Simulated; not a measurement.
We look at the energy of the reaction as written. Reaction: 3 cell B → cell A. A negative value means that the right-hand side lies lower.

Cell A: a slab of composition Si3C3, 6 atoms, hexagonal cell of 3.22 Å (9.0 Å²), symmetry P-6m2 within 0.02 Å, 4.6 Å thick under 16 Å of vacuum, in-plane vectors held at the given values, so it may be strained; planes from bottom to top: SiC × 3; a model cell; spin state with PBE: run without spin, k-point mesh 11×11×1.
```yaml
crystal:
  lattice:
    - [3.22439, 0.00000, 0.00000]
    - [-1.61219, 2.79240, 0.00000]
    - [0.00000, 0.00000, 20.31700]
  atoms:
    - { symbol: Si, position: [0.33333, 0.66667, 0.39185] }
    - { symbol: C, position: [0.66667, 0.33333, 0.38673] }
    - { symbol: C, position: [0.33333, 0.66667, 0.50000] }
    - { symbol: Si, position: [0.66667, 0.33333, 0.50000] }
    - { symbol: Si, position: [0.33333, 0.66667, 0.60815] }
    - { symbol: C, position: [0.66667, 0.33333, 0.61327] }
```

Cell B: a sheet of composition SiC built on SiC (3C, zinc blende, F-43m) (111), with 1 atoms on that crystal's sites, 2 atoms, hexagonal cell of 3.10 Å (8.3 Å²), symmetry P-6m2 within 0.02 Å, 0.0 Å thick under 16 Å of vacuum, in-plane vectors held at the crystal's; planes from bottom to top: SiC, all atoms in one plane; spin state with PBE: run without spin, k-point mesh 11×11×1.
```xyz
2
Lattice="3.0968 0.0000 0.0000 -1.5484 2.6819 0.0000 0.0000 0.0000 16.0000" Properties=species:S:1:pos:R:3 pbc="T T T"
Si     0.0000     1.7879     8.0000
C      1.5484     0.8940     8.0000
```

All numbers come from an electronic-structure code, plane waves with PAW, its PAW set soft_1, cutoff 420 eV, 500 eV for r2SCAN. The structures are at rest with PBE, within the held lattices; other levels are single points on them. HSE06 runs on coarser k-point meshes, mended by the PBE difference between the two meshes. Neutral cells; Fermi-Dirac smearing of at most 0.05 eV in the solids, energies taken to zero width. The lattices are those relaxed with PBE or held as stated, so at other levels the solids can be strained, which adds to the spread. A dispersion term (D3(BJ), or D4 for r2SCAN) was computed beside these levels and is taken off wherever the name lacks it. No zero-point or thermal terms. The structures are the rest points that the relaxations reached, not proven lowest. Values are for these cell sizes. Cell A has symmetry P-6m2 within 0.02 Å and got no random move, so less symmetric positions, which may lie lower, weren't tried. Cell B has symmetry P-6m2 within 0.02 Å and got no random move, so less symmetric positions, which may lie lower, weren't tried.

**Question.** What value does HSE06 give?

**Answer.** -0.20 eV, for 3 cell B → cell A.

**Question.** What do the other levels give, and how wide is the spread?

**Answer.** 
| Method | value (eV) | less HSE06 |
|---|---|---|
| PBE | -0.12 | 0.08 |
| r2SCAN | -0.15 | 0.05 |

The levels shown agree on the sign and span 0.08 eV, which is a large part of so small a reaction energy.
